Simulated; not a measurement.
N on the O site in corundum (start: the O site; 120-site cell, 2×2×2 Γ-centred sampling), Al-rich (Δμ(O) = -4.96 eV, Δμ(N) = -2.74 eV, bounded by wurtzite AlN; only phases computed here count, gases as isolated molecules at 0 K). These are PBE, PAW (plane waves to 420 eV) values and carry that method's errors. In charge state −1 (not spin-polarised) the formation energy is 5.01 eV with the Fermi level at the valence-band maximum; take the Fermi level 2.70 eV above it, where this charge is the stable one. The crystal has 6.85 × 10^22 O sites per cm³.

**Question.** Estimate the equilibrium concentration at 1300 K in the dilute limit, leaving out vibrational entropy and degeneracy.

**Answer.** E_f = 5.01 + (−1)(2.7) = 2.31 eV; kT = 0.1120 eV; c = N exp(−E_f / kT) = 6.85 × 10^22 × exp(−20.6) ≈ 8 × 10^13 cm^-3. An error of 0.2 eV in E_f moves this by a factor of 6.
